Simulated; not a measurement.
Take As in the A7 type structure (space group R-3m, No. 166; layered) as the base.

```yaml
crystal:
  lattice:
    - [1.88053, 1.08572, 3.57784]
    - [-1.88053, 1.08572, 3.57784]
    - [0.00000, -2.17144, 3.57784]
  atoms:
    - { symbol: As, position: [0.22600, 0.22600, 0.22600] }
    - { symbol: As, position: [0.77400, 0.77400, 0.77400] }
```

Computed with r2SCAN+rVV10, no spin-orbit coupling.

For the base:

| Quantity | Value |
|---|---|
| Volume per atom | 21.91 Å³ |

The change: the layers are restacked (one layer a cell, next layer not shifted, start P-3m1; a/√3 is a third of the long diagonal of a hexagonal layer's cell, and shifts in brackets are in units of the in-plane vectors) and relaxed.

Starting cell:

```
As
1.0
    0.00000     0.00000    -3.57784
   -1.88053    -3.25717     0.00000
   -1.88053     3.25717     0.00000
As
2
Direct
  0.00000   0.66667   0.33333
  0.64401   0.00000   0.00000
```

**Question.** What happens to the gap between layers?

**Answer.** The gap between layers amounts to 3.15 Å.

**Question.** What happens to the layer repeat distance?

**Answer.** The layer repeat distance is 4.51 Å.

**Question.** What happens to the volume per atom?

**Answer.** The volume per atom rises by 3.24 Å³ (21.91 Å³ → 25.15 Å³).

**Question.** What does the calculation give for the energy relative to the base after the change?

**Answer.** The energy is nearly the same (to 0.01 eV only: unlike meshes or grids).

Stability against distortions was not tested.
